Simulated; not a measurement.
**Carrier doping in KNbO3**

Consider KNbO3 (space group P4mm, No. 99).

```yaml
crystal:
  lattice:
    - [3.97534, 0.00000, 0.00000]
    - [0.00000, 3.97534, 0.00000]
    - [0.00000, 0.00000, 4.10753]
  atoms:
    - { symbol: Nb, position: [0.50000, 0.50000, 0.45237] }
    - { symbol: K, position: [0.00000, 0.00000, 0.93526] }
    - { symbol: O, position: [0.50000, 0.50000, 0.90159] }
    - { symbol: O, position: [0.50000, 0.00000, 0.40839] }
    - { symbol: O, position: [0.00000, 0.50000, 0.40839] }
```

Carriers are added at fixed cell with a uniform background; the Fermi–Dirac width is that of 300 K.

Computed with r2SCAN, scalar-relativistic without spin-orbit coupling.

Candidates:
(a) electrons 2.0×10^21 cm⁻³
(b) holes 1.0×10^22 cm⁻³
(c) electrons 1.0×10^22 cm⁻³

Before the change:

```
Property                       Result
----------------------------  -------
Gap between the host's bands  2.00 eV
```

Question: Order them by gap between the host's bands, highest first.

Answer: (c) electrons 1.0×10^22 cm⁻³ (2.45 eV), (b) holes 1.0×10^22 cm⁻³ (2.38 eV), (a) electrons 2.0×10^21 cm⁻³ (2.10 eV)

Carriers are added with a uniform compensating background; total energy and stress of such cells depend on the potential's zero and are not compared; many-body gap narrowing is missing at this level. No phonon test of stability was made. This is not the structure that KNbO3 has at room temperature and ambient pressure.
